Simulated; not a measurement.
Short convergence ladders for LaPt (Cmcm, 4 atoms in the cell)

```xyz
4
Lattice="2.0025 -5.6108 0.0000 2.0025 5.6108 0.0000 0.0000 0.0000 4.5690" Properties=species:S:1:pos:R:3 pbc="T T T"
La     2.0025    -4.0889     3.4268
La     2.0025     4.0889     1.1423
Pt     2.0025    -1.0234     3.4268
Pt     2.0025     1.0234     1.1423
```

Base method: LDA (PW92), default PAW files made with PBE (plane waves).

Base settings: basis.ecutwfc = 30.9 Ry; kpoints.mp_grid.grid = 9 9 7; hamiltonian.xc = lda; hamiltonian.pseudopotentials = {kind: paw} (the program's default PAW files); scf.occupations.method = gaussian; scf.occupations.width = 0.0073 Ry.

Core times come from one kind of shared machine, to one figure; runs under 30 s give none.

**Zone-centre phonons against the cutoff**

In this ladder: phonons.method = dfpt.

The mesh stays at the base's, so the ladder's end is converged at best in this setting alone.

Frequencies are those of the unrelaxed cell, without the LO-TO term of polar crystals.

Only quantities that move along the ladder and can be compared are tabulated.

| basis.ecutwfc | highest zone-centre frequency (cm⁻¹) | lowest optical frequency (cm⁻¹) | core time / last (rough) |
|---|---|---|---|
| 15.4 Ry | 137.2 | 62.2 | 0.3 |
| 18.4 Ry | 114.6 | 52.4 | 0.3 |
| 21.7 Ry | 117.1 | 55.9 | 0.4 |
| 30.9 Ry | 117.2 | 56.0 | 1 |
| 37.1 Ry | 117.2 | 56.0 | 1 |

Coarsest basis.ecutwfc that holds the lowest optical frequency within 2 cm⁻¹ of the last step, with all finer ones: 21.7 Ry, at about 0.4 of the last step's time; the step before is off by 3.7 cm⁻¹.

Coarsest basis.ecutwfc that holds the highest zone-centre frequency within 1 cm⁻¹ of the last step, with all finer ones: 21.7 Ry, at about 0.4 of the last step's time; the step before is off by 2.6 cm⁻¹.

**Zone-centre phonons against the mesh**

In this ladder: phonons.method = dfpt.

Frequencies are those of the unrelaxed cell, without the LO-TO term of polar crystals.

Only quantities that move along the ladder and can be compared are tabulated.

| kpoints.mp_grid.grid | highest zone-centre frequency (cm⁻¹) | lowest optical frequency (cm⁻¹) | core time / last (rough) |
|---|---|---|---|
| 3 3 2 | 123.6 | 58.0 | – |
| 3 3 3 | 124.4 | 50.6 | 0.08 |
| 4 4 3 | 120.8 | 58.7 | 0.1 |
| 6 6 5 | 112.4 | 50.7 | 0.3 |
| 8 8 7 | 116.1 | 55.0 | 0.5 |
| 10 10 9 | 115.9 | 56.6 | 1 |

Coarsest kpoints.mp_grid.grid that holds the highest zone-centre frequency within 1 cm⁻¹ of the last step, with all finer ones in this table: 8 8 7; the step before is off by 3.4 cm⁻¹. The base's 9 9 7 mesh, which lies between the last two steps, gives 117.2 cm⁻¹ and falls outside that margin, so this frequency isn't yet converged to 1 cm⁻¹.

Coarsest kpoints.mp_grid.grid that holds the lowest optical frequency within 5 cm⁻¹ of the last step, with all finer ones: 8 8 7; the step before is off by 5.9 cm⁻¹.

Two neighbours can agree and both be off: 3 3 2 and 3 3 3 differ by 0.8 cm⁻¹ in the highest zone-centre frequency, yet both lie about 8 cm⁻¹ from the last step.

**The force threshold of a relaxation**

On LaPt (Cm, 4 atoms in the cell): one atom moved by 0.15 angstrom.

In this ladder: relax = atoms.

The mesh stays at the base's, so the ladder's end is converged at best in this setting alone.

Only quantities that move along the ladder and can be compared are tabulated.

```tsv
relax.f_tol	largest force left (eV/Å)	relaxation steps	core time / last (rough)
0.2 eV/Å	0.0256	3	0.6
0.05 eV/Å	0.0221	4	0.8
0.02 eV/Å	0.0220	4	0.7
0.005 eV/Å	0.0018	4	0.7
0.001 eV/Å	0.0001	6	1
```

Coarsest relax.f_tol that holds the largest force left within 0.005 eV/Å of the last step, with all finer ones: 0.005 eV/Å; the step before is off by 0.022 eV/Å. In that step, the largest force left is slightly above the threshold of 0.02 eV/Å that was set.

On the base run: the starting cell comes from a database of computed structures (which also holds hypothetical and non-ambient phases and stackings), without a prior relaxation at this level. Its lattice was rescaled by up to half a per cent. Spin polarisation is off. In the base run, with a pressure of about -7 GPa the cell is away from its equilibrium volume at this level.

Keys are those of the program.
